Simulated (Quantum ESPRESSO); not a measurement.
**Worked example: self-consistent single point of YSeF (Pnma, 12 atoms in the cell) in Quantum ESPRESSO**

Level of theory: PBEsol, SSSP 1.1.2 efficiency (PBE) pseudopotentials (plane waves; Quantum ESPRESSO).

This input was run:

```fortran
&control
 calculation = 'scf'
 prefix = 'scf'
 outdir = './tmp/'
 pseudo_dir = './'
 tprnfor = .true.
 tstress = .true.
/
&system
 ibrav = 8
 celldm(1) = 14.7120791289
 celldm(2) = 0.743459626524
 celldm(3) = 0.752364103772
 nat = 12
 ntyp = 3
 ecutwfc = 40
 ecutrho = 320
 occupations = 'fixed'
 nbnd = 52
 input_dft = 'pbesol'
/
&electrons
 conv_thr = 1.0e-11
/
ATOMIC_SPECIES
Y     88.9058  Y_pbe_v1.uspp.F.UPF
Se    78.9710  Se_pbe_v1.uspp.F.UPF
F     18.9984  f_pbe_v1.4.uspp.F.UPF
ATOMIC_POSITIONS crystal
Y     0.8176500000    0.2500000000    0.8723000000
Y     0.1823500000    0.7500000000    0.1277000000
Y     0.6823500000    0.7500000000    0.3723000000
Y     0.3176500000    0.2500000000    0.6277000000
Se    0.3300100000    0.7500000000    0.6186300000
Se    0.6699900000    0.2500000000    0.3813700000
Se    0.1699900000    0.2500000000    0.1186300000
Se    0.8300100000    0.7500000000    0.8813700000
F     0.5361400000    0.2500000000    0.8667800000
F     0.4638600000    0.7500000000    0.1332200000
F     0.9638600000    0.7500000000    0.3667800000
F     0.0361400000    0.2500000000    0.6332200000
K_POINTS automatic
4 5 5  0 0 0
```

The program printed (abridged):

```
     G-vector sticks info
     --------------------
     sticks:   dense  smooth     PW     G-vecs:    dense   smooth      PW
     Sum        4101    2043    581               172163    60851    9127

     bravais-lattice index     =            8
     lattice parameter (alat)  =      14.7121  a.u.
     unit-cell volume          =    1781.1792 (a.u.)^3
     number of atoms/cell      =           12
     number of atomic types    =            3
     number of electrons       =        96.00
     number of Kohn-Sham states=           52
     kinetic-energy cutoff     =      40.0000  Ry
     charge density cutoff     =     320.0000  Ry
     scf convergence threshold =      1.0E-11
     mixing beta               =       0.7000
     number of iterations used =            8  plain     mixing
     Exchange-correlation= PBESOL
                           (   1   4  10   8   0   0   0)

     crystal axes: (cart. coord. in units of alat)
               a(1) = (   1.000000   0.000000   0.000000 )
               a(2) = (   0.000000   0.743460   0.000000 )
               a(3) = (   0.000000   0.000000   0.752364 )

     reciprocal axes: (cart. coord. in units 2 pi/alat)
               b(1) = (  1.000000  0.000000  0.000000 )
               b(2) = (  0.000000  1.345063  0.000000 )
               b(3) = (  0.000000  0.000000  1.329144 )

     ./Y_pbe_v1.uspp.F.UPF
     Pseudo is Ultrasoft + core correction, Zval = 11.0
     Using radial grid of  885 points,  6 beta functions with:
     Q(r) pseudized with  6 coefficients,  rinner =    1.200   1.200   1.200
                                                       1.200   1.200

     ./Se_pbe_v1.uspp.F.UPF
     Pseudo is Ultrasoft + core correction, Zval =  6.0
     Using radial grid of  877 points,  6 beta functions with:
     Q(r) pseudized with  8 coefficients,  rinner =    1.300   1.300   1.300
                                                       1.300   1.300

     ./f_pbe_v1.4.uspp.F.UPF
     Pseudo is Ultrasoft, Zval =  7.0
     Using radial grid of  799 points,  4 beta functions with:
     Q(r) pseudized with  8 coefficients,  rinner =    0.950   0.950   0.950

     atomic species   valence    mass     pseudopotential
     Y                11.00    88.90580     Y ( 1.00)
     Se                6.00    78.97100     Se( 1.00)
     F                 7.00    18.99840     F ( 1.00)

      8 Sym. Ops., with inversion, found ( 6 have fractional translation)

   Cartesian axes

     site n.     atom                  positions (alat units)
         1        Y      tau(   1) = (   0.8176500   0.1858649   0.6562872  )
         2        Y      tau(   2) = (   0.1823500   0.5575947   0.0960769  )
         3        Y      tau(   3) = (   0.6823500   0.5575947   0.2801052  )
         4        Y      tau(   4) = (   0.3176500   0.1858649   0.4722589  )
         5        Se     tau(   5) = (   0.3300100   0.5575947   0.4654350  )
         6        Se     tau(   6) = (   0.6699900   0.1858649   0.2869291  )
         7        Se     tau(   7) = (   0.1699900   0.1858649   0.0892530  )
         8        Se     tau(   8) = (   0.8300100   0.5575947   0.6631112  )
         9        F      tau(   9) = (   0.5361400   0.1858649   0.6521342  )
        10        F      tau(  10) = (   0.4638600   0.5575947   0.1002299  )
        11        F      tau(  11) = (   0.9638600   0.5575947   0.2759521  )
        12        F      tau(  12) = (   0.0361400   0.1858649   0.4764120  )

     number of k points=    27
                       cart. coord. in units 2pi/alat
        k(    1) = (   0.0000000   0.0000000   0.0000000), wk =   0.0200000
        k(    2) = (   0.0000000   0.0000000   0.2658287), wk =   0.0400000
        k(    3) = (   0.0000000   0.0000000   0.5316575), wk =   0.0400000
   [... 24 lines left out ...]

     Dense  grid:   172163 G-vectors     FFT dimensions: (  90,  64,  64)

     Smooth grid:    60851 G-vectors     FFT dimensions: (  60,  48,  48)

     Initial potential from superposition of free atoms

     starting charge      95.9818, renormalised to      96.0000

     negative rho (up, down):  1.737E-01 0.000E+00

     Self-consistent Calculation

     iteration #  1     ecut=    40.00 Ry     beta= 0.70
     Davidson diagonalization with overlap
     ethr =  1.00E-02,  avg # of iterations =  2.0

     negative rho (up, down):  1.764E-01 0.000E+00

     total energy              =    -717.42467460 Ry
     estimated scf accuracy    <       1.05074797 Ry

     iteration #  2     ecut=    40.00 Ry     beta= 0.70
     Davidson diagonalization with overlap
     ethr =  1.09E-03,  avg # of iterations =  3.7

     negative rho (up, down):  1.775E-01 0.000E+00

     total energy              =    -717.60434655 Ry
     estimated scf accuracy    <       1.50121594 Ry

     iteration #  3     ecut=    40.00 Ry     beta= 0.70
     Davidson diagonalization with overlap
     ethr =  1.09E-03,  avg # of iterations =  3.2

     negative rho (up, down):  1.781E-01 0.000E+00

     total energy              =    -717.90982890 Ry
     estimated scf accuracy    <       0.03235540 Ry

   [... 8 blocks of this kind left out ...]

     iteration # 12     ecut=    40.00 Ry     beta= 0.70
     Davidson diagonalization with overlap
     ethr =  1.87E-13,  avg # of iterations =  5.9

     negative rho (up, down):  1.790E-01 0.000E+00

     total energy              =    -717.92332958 Ry
     estimated scf accuracy    <          6.1E-11 Ry

     iteration # 13     ecut=    40.00 Ry     beta= 0.70
     Davidson diagonalization with overlap
     ethr =  1.00E-13,  avg # of iterations =  2.0

     negative rho (up, down):  1.790E-01 0.000E+00

     End of self-consistent calculation

          k = 0.0000 0.0000 0.0000 (  7625 PWs)   bands (ev):

   -35.8369 -35.8303 -35.8250 -35.8223 -17.8825 -17.8439 -16.9737 -16.9519
   -15.8943 -15.8694 -15.8678 -15.8635 -15.8590 -15.8368 -15.8268 -15.8036
   -15.4435 -15.4416 -14.3027 -14.2851  -5.3556  -5.0617  -5.0017  -4.9799
     0.5683   0.6275   1.3053   1.3263   1.6059   1.7367   1.7489   1.8283
     1.8501   1.9012   2.1109   2.3224   4.1142   4.5075   4.7665   4.7936
     4.9277   5.0425   5.2991   5.3879   5.7401   5.9646   6.1178   6.2649
     7.8924   7.9532   9.0662   9.5349

          k = 0.0000 0.0000 0.2658 (  7602 PWs)   bands (ev):

   -35.8363 -35.8309 -35.8248 -35.8225 -17.8788 -17.8475 -16.9720 -16.9543
   -15.8891 -15.8699 -15.8687 -15.8597 -15.8557 -15.8429 -15.8296 -15.8110
   -15.4427 -15.4411 -14.3007 -14.2864  -5.3195  -5.0424  -5.0320  -4.9773
     0.5795   0.6358   1.3209   1.3355   1.6272   1.7447   1.7713   1.8844
     1.9443   1.9686   2.1242   2.2974   4.1712   4.5160   4.6545   4.7276
     4.9061   4.9642   5.2107   5.3076   5.5930   5.6197   5.8558   6.2159
     7.8691   8.5323   8.9992   9.6678

   [... 25 blocks of this kind left out ...]

     highest occupied, lowest unoccupied level (ev):     6.2649    7.8691

!    total energy              =    -717.92332958 Ry
     estimated scf accuracy    <          5.4E-12 Ry

     The total energy is the sum of the following terms:
     one-electron contribution =    -217.46729898 Ry
     hartree contribution      =     148.61259419 Ry
     xc contribution           =    -241.31681673 Ry
     ewald contribution        =    -407.75180805 Ry

     convergence has been achieved in  13 iterations

     negative rho (up, down):  1.790E-01 0.000E+00

     Forces acting on atoms (cartesian axes, Ry/au):

     atom    1 type  1   force =    -0.00035616    0.00000000   -0.01099089
     atom    2 type  1   force =     0.00035616    0.00000000    0.01099089
     atom    3 type  1   force =     0.00035616    0.00000000   -0.01099089
     atom    4 type  1   force =    -0.00035616   -0.00000000    0.01099089
     atom    5 type  2   force =     0.00003877    0.00000000   -0.00309629
     atom    6 type  2   force =    -0.00003877    0.00000000    0.00309629
     atom    7 type  2   force =    -0.00003877   -0.00000000   -0.00309629
     atom    8 type  2   force =     0.00003877    0.00000000    0.00309629
     atom    9 type  3   force =     0.00428732    0.00000000   -0.01075663
     atom   10 type  3   force =    -0.00428732    0.00000000    0.01075663
     atom   11 type  3   force =    -0.00428732   -0.00000000   -0.01075663
     atom   12 type  3   force =     0.00428732    0.00000000    0.01075663

     Total force =     0.032533     Total SCF correction =     0.000002

     negative rho (up, down):  1.790E-01 0.000E+00
          total   stress  (Ry/bohr**3)                   (kbar)     P=      -54.69
  -0.00047047   0.00000000   0.00000000          -69.21        0.00        0.00
   0.00000000  -0.00032056   0.00000000            0.00      -47.16        0.00
   0.00000000   0.00000000  -0.00032423            0.00        0.00      -47.70

   JOB DONE.
```

The run converged in 13 iterations.

The starting cell comes from a database of computed structures (which also holds hypothetical and non-ambient phases and stackings), without a prior relaxation at this level. Its lattice was rescaled by a random factor within 2.5 % of one. With a pressure of about -5 GPa the cell is away from its equilibrium volume at this level. Another mesh or the band path of this cell gives a smaller gap, so this value is not converged in the mesh.

Cost on one core of a shared machine: roughly 6 min.
